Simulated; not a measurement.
Input for (Zr,Ti)O2 alloy cell Ti7ZrO16 (polar orthorhombic (Pca2_1) start):

Input:
```yaml
crystal:
  lattice:
    - [5.615073273, -0.009364531, 0.009271038]
    - [-0.018824113, 9.314806492, 0.044535792]
    - [0.006125895, 0.02470507, 4.979891547]
  atoms:
    - { symbol: Ti, position: [0.574275906, 0.380837039, 0.299161573] }
    - { symbol: Ti, position: [0.575141568, 0.870546991, 0.289191151] }
    - { symbol: Ti, position: [0.925489832, 0.378874843, 0.803406751] }
    - { symbol: Ti, position: [0.924060614, 0.869621442, 0.787864501] }
    - { symbol: Zr, position: [0.431497408, 0.124352187, 0.795055026] }
    - { symbol: Ti, position: [0.425682367, 0.624483073, 0.793310628] }
    - { symbol: Ti, position: [0.057015354, 0.125561016, 0.296468957] }
    - { symbol: Ti, position: [0.080356022, 0.625460589, 0.29483598] }
    - { symbol: O, position: [0.878254632, 0.491869792, 0.130307003] }
    - { symbol: O, position: [0.863094927, 0.992341029, 0.113314227] }
    - { symbol: O, position: [0.629862376, 0.490550522, 0.630115393] }
    - { symbol: O, position: [0.642734412, 0.977442086, 0.61008004] }
    - { symbol: O, position: [0.121759027, 0.010330861, 0.621480211] }
    - { symbol: O, position: [0.130861896, 0.511277154, 0.628321086] }
    - { symbol: O, position: [0.361343858, 0.003503379, 0.144945726] }
    - { symbol: O, position: [0.373867996, 0.513799466, 0.125909945] }
    - { symbol: O, position: [0.362124379, 0.24486293, 0.444042465] }
    - { symbol: O, position: [0.373687953, 0.736418539, 0.463221847] }
    - { symbol: O, position: [0.123599815, 0.240678075, -0.031665334] }
    - { symbol: O, position: [0.13028178, 0.738865147, -0.039885704] }
    - { symbol: O, position: [0.642837857, 0.272338809, -0.02064973] }
    - { symbol: O, position: [0.630477105, 0.75920141, -0.041436] }
    - { symbol: O, position: [0.863429105, 0.258499891, 0.475981337] }
    - { symbol: O, position: [0.87826378, 0.758283594, 0.458622844] }
basis:
  ecutwfc: 420
  ecutrho_ratio: 4
  xc_grid: 2
kpoints:
  mp_grid: { grid: [4, 2, 4] }
hamiltonian:
  xc: pbe
  dispersion: none
  pseudopotentials: { kind: paw }
scf:
  n_extra_bands: 16
  occupations: { method: fermi_dirac, width: 0.01 }
output:
  forces: true
  stress: true
  eigenstates:
    kpoints:
      - [0.0, 0.0, 0.0]
      - [-0.5, 0.0, 0.0]
      - [0.0, 0.0, -0.5]
      - [-0.5, 0.0, -0.5]
    e_range: [-4.0, 6.0]
    localisation: true
relax:
  f_tol: 0.03
  max_steps: 90
  cell: { stress_tol: 0.15 }
```

Level of theory: PBE (plane waves to 420 eV, PAW). Spin–orbit coupling is left out; the runs are not spin-polarised. Its k-point mesh 4×2×4, Fermi–Dirac width 0.01 eV.

Task: What does the end of the output print (band table and long remarks left out, numbers rounded to eight decimals)?

Result: 
```
SCF converged after 6 iterations
Free energy (F): -30794.491534 eV
Harris-Foulkes:  -30794.491534 eV  (|F-HF|=8.37e-11)
Internal energy: -30794.491534 eV  (E = F + TS)
E sigma→0 (E₀):  -30794.491534 eV
Fermi energy:    10.066140 eV
--- Per-component energies (eV) ---
  E_band       = -1484.173309
  E_kinetic    = 5041.037047
  E_local      = -12012.707246  (includes V_loc(G=0)·N_el)
  E_nonlocal   = 860.680304
  E_hartree    = 4501.957487
  E_xc         = -2033.294129
  E_vxc        = -2562.448565  (∫ρ·V_xc dr)
  E_paw        = -12795.279037  (= ΣΔE_a)
  E_vpaw       = -1814.688430  (= ΣTr[D̂ρ^β])
  E_aug_tail   = 0.039848  (compensation charges beyond the density's cutoff)
  E_ewald      = -14356.925808
  E_smearing   = 0.000000  (= −TS)
  E_closure    = 0.000000  (closes the sum)
  Σ components = -30794.491534   (vs F -30794.491534, Δ=0.00e0)
--- Forces (eV/Å), atoms counted from 1 ---
  atom   1  Ti    -0.00287894    -0.00657594    -0.00016584
  atom   2  Ti     0.00338460     0.00463198    -0.00449232
  atom   3  Ti    -0.00119597    -0.00360117    -0.00011544
  atom   4  Ti    -0.00338261     0.01040715    -0.00428794
  atom   5  Zr    -0.01481699    -0.00041007     0.00990285
  atom   6  Ti     0.00261935     0.00507720    -0.00151675
  atom   7  Ti     0.00760830    -0.00843911    -0.00325600
  atom   8  Ti     0.00210859     0.00374529     0.00037371
  atom   9  O     -0.00406033     0.00251451    -0.00031736
  atom  10  O     -0.00732634     0.00051762    -0.00505890
  atom  11  O      0.00019999    -0.00207875     0.00137521
  atom  12  O      0.00189100     0.00355610     0.00114107
  atom  13  O      0.00185648    -0.00479641     0.00504166
  atom  14  O      0.00273779    -0.00529663     0.00388772
  atom  15  O      0.00826391    -0.00409328    -0.00322239
  atom  16  O     -0.00214483    -0.00078503    -0.00199991
  atom  17  O      0.01180123     0.00947971     0.00578283
  atom  18  O     -0.00538041    -0.00239081     0.00274006
  atom  19  O      0.00265256     0.00783487    -0.01001875
  atom  20  O      0.00592781    -0.00102156     0.00159883
  atom  21  O      0.00047969    -0.00137811    -0.00027453
  atom  22  O     -0.00181816    -0.00185056    -0.00329485
  atom  23  O     -0.00797498     0.00108085     0.00806398
  atom  24  O     -0.00055114    -0.00612823    -0.00188679
  max |Σ_I F_I| component: 6.12e-7 eV/Å
--- Stress (GPa, compression-positive) ---
       -0.089761       0.026687      -0.010907
        0.026687      -0.063154       0.015661
       -0.010907       0.015661      -0.090688
  P = ⅓ Tr σ = -0.0812 GPa (-0.812 kbar)
--- Relaxed structure (5 steps of the walk, 4 accepted, 1 SCFs on fresh bases) ---
  F+E_penalty+E_count = -30794.49153419 eV   max|allowed force component| = 1.482e-2 eV/Å   (the final SCF, on the basis selected at the relaxed cell)
  cell:  # Å, volume = 257.9710 Å³
    - [5.60240512, -0.00233849, 0.00201788]
    - [-0.00725500, 9.27605793, 0.04856156]
    - [-0.00026017, 0.02682450, 4.96415431]
  atoms:
    - { symbol: Ti, position: [0.57237221, 0.37963031, 0.29980971] }
    - { symbol: Ti, position: [0.57237943, 0.87091075, 0.28909264] }
    - { symbol: Ti, position: [0.92711155, 0.37952890, 0.80324033] }
    - { symbol: Ti, position: [0.92703055, 0.87006543, 0.78692455] }
    - { symbol: Zr, position: [0.43437040, 0.12493346, 0.79412826] }
    - { symbol: Ti, position: [0.42895578, 0.62487319, 0.79441735] }
    - { symbol: Ti, position: [0.05461294, 0.12523719, 0.29512590] }
    - { symbol: Ti, position: [0.07849900, 0.62518538, 0.29501857] }
    - { symbol: O, position: [0.87755567, 0.49185454, 0.13015591] }
    - { symbol: O, position: [0.86147997, 0.99157149, 0.11240126] }
    - { symbol: O, position: [0.63268275, 0.49120819, 0.62981716] }
    - { symbol: O, position: [0.64144511, 0.97731697, 0.60896010] }
    - { symbol: O, position: [0.12418386, 0.01021970, 0.62073794] }
    - { symbol: O, position: [0.13207824, 0.51089249, 0.62829769] }
    - { symbol: O, position: [0.35986637, 0.00433164, 0.14104137] }
    - { symbol: O, position: [0.37335789, 0.51352734, 0.12612391] }
    - { symbol: O, position: [0.35935058, 0.24557904, 0.44770798] }
    - { symbol: O, position: [0.37339107, 0.73638082, 0.46298940] }
    - { symbol: O, position: [0.12422177, 0.23981596, -0.03137551] }
    - { symbol: O, position: [0.13213610, 0.73914374, -0.03890366] }
    - { symbol: O, position: [0.64137060, 0.27266247, -0.01973576] }
    - { symbol: O, position: [0.63286336, 0.75881253, -0.04065332] }
    - { symbol: O, position: [0.86105175, 0.25828298, 0.47720130] }
    - { symbol: O, position: [0.87763303, 0.75803537, 0.45947684] }
```

Cost: very roughly 4 core-minutes.
